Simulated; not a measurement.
**CsPbCl3: response to strain**

Take CsPbCl3 in the cubic perovskite structure (space group Pm-3m, No. 221; a = 5.5209 Å) as the base. Axes: x, y, z lie along the cube axes.

Strains are applied to the cell and any free atomic positions relax; under biaxial strain the out-of-plane vector relaxes too.

Computed with Kohn–Sham DFT with the LDA functional, run with PAW and 420 eV plane waves, no SOC.

Notes on the quantities. energy relative to the base: free energy F; pressure: mean of the normal stresses, compression positive.

```tsv
change	band gap	energy relative to the base	hole mass	pressure	electron mass
base	1.53 eV	0 meV/atom	0.14 mₑ (at R)	0.00 GPa	–
biaxial strain +0.50 %, plane normal [111], relaxed out of plane	1.50 eV	+0.1 meV/atom	0.14 mₑ (at R)	-0.07 GPa	0.15 mₑ out of plane, 0.30 mₑ in plane (at R)
biaxial strain +1.00 %, plane normal [111], relaxed out of plane	[?]	+0.4 meV/atom	0.15 mₑ (at R)	-0.14 GPa	0.15 mₑ out of plane, 0.30 mₑ in plane (at R)
biaxial strain +1.50 %, plane normal [111], relaxed out of plane	1.45 eV	+1.0 meV/atom	–	-0.21 GPa	0.16 mₑ out of plane, 0.30 mₑ in plane (at R)
biaxial strain +2.00 %, plane normal [111], relaxed out of plane	1.43 eV	+1.8 meV/atom	0.16 mₑ out of plane, 0.15 mₑ in plane (at R)	-0.29 GPa	0.16 mₑ out of plane, 0.30 mₑ in plane (at R)
biaxial strain +2.50 %, plane normal [111], relaxed out of plane	1.41 eV	+2.8 meV/atom	0.16 mₑ out of plane, 0.15 mₑ in plane (at R)	[?]	0.16 mₑ out of plane, 0.30 mₑ in plane (at R)
```

Problem. Complete the table.

Solution. 
- biaxial strain +1.00 %, plane normal [111], relaxed out of plane, band gap: 1.48 eV
- biaxial strain +2.50 %, plane normal [111], relaxed out of plane, pressure: -0.37 GPa

With Pb present, leaving out spin-orbit coupling can change the band edges. Masses are band curvatures over ±0.01 Å⁻¹ around the edge. Stability against distortions was not tested. Many cubic perovskites are stable only at high temperature; tilts and polar distortions were not tested. This is not the structure that CsPbCl3 has at room temperature and ambient pressure.
